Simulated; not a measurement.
Response to strain in MgB2

The parent structure is MgB$_{2}$ (space group P6/mmm, No. 191; a = 3.069 Å, c = 3.512 Å; relaxed with 0.1 eV smearing). Axes: x lies along a and z along c of the hexagonal cell.

Strains are applied to the cell and any free atomic positions relax; under biaxial strain the out-of-plane vector relaxes too; under stress the whole cell relaxes.

All numbers come from r2SCAN/PAW, no spin-orbit coupling.

Notes on the quantities. pressure: mean of the normal stresses, compression positive.

| variant | pressure | volume per atom |
|---|---|---|
| base | 0.0 GPa | 9.55 Å³ |
| biaxial strain −1.13 %, plane normal [001], relaxed out of plane | 3.9 GPa | 9.35 Å³ |
| biaxial strain −0.61 %, plane normal [001], relaxed out of plane | 2.1 GPa | 9.44 Å³ |
| biaxial strain +0.42 %, plane normal [001], relaxed out of plane | -1.4 GPa | 9.62 Å³ |
| biaxial strain +4.22 %, plane normal [001], relaxed out of plane | -11.6 GPa | 10.25 Å³ |
| biaxial strain +4.84 %, plane normal [001], relaxed out of plane | -13.0 GPa | 10.36 Å³ |
| isotropic strain −1.45 % | 7.4 GPa | 9.14 Å³ |
| isotropic strain +1.84 % | -7.8 GPa | 10.08 Å³ |
| isotropic strain +4.79 % | -17.1 GPa | 10.99 Å³ |
| uniaxial stress, 3 GPa compression along z | – | 9.46 Å³ |

Beyond what the load breaks, stability against distortions was not tested. The final runs are not spin-polarised.
